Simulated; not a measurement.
The reference is CoSi$_{2}$ (space group Fm-3m, No. 225; a = 5.315 Å; non-magnetic).

Structures relaxed with r2SCAN, spin-orbit coupling left out, earlier PAW set.

Base:

Simulated powder pattern, Mo Kα, λ = 0.71073 Å (kinematic, ideal powder, no thermal factors, no anomalous dispersion; the 10 strongest lines at most, above 2 %, up to 2θ = 40°):

```tsv
2θ (°)	I/Imax (%)	hkl
13.30	71	(111)
21.80	100	(220)
25.63	33	(311)
31.03	17	(400)
33.89	12	(331)
38.24	32	(422)
```

After one change:

Simulated powder pattern, Mo Kα, λ = 0.71073 Å (kinematic, ideal powder, no thermal factors, no anomalous dispersion; the 10 strongest lines at most, above 2 %, up to 2θ = 40°):

| 2θ (°) | I/Imax (%) |
|---|---|
| 13.26 | 71 |
| 21.73 | 100 |
| 25.54 | 33 |
| 30.92 | 17 |
| 33.77 | 13 |
| 38.11 | 32 |

Question: What was done to the base?
(A) pressure 9 GPa
(B) pressure 4.2 GPa
(C) pressure 1.8 GPa
(D) pressure −2 GPa

Answer: D, pressure −2 GPa. Its volume per atom is 12.64 Å³ against 12.51 Å³, and its space group is Fm-3m (No. 225).

Load acts through the strain it causes; cell and atoms are relaxed under it. Whether these cells are dynamically stable was not tested. No other phases were tried under pressure. Seeded moments were not kept for the base. The final runs are not spin-polarised. An odd electron count without spin: CoSi2.
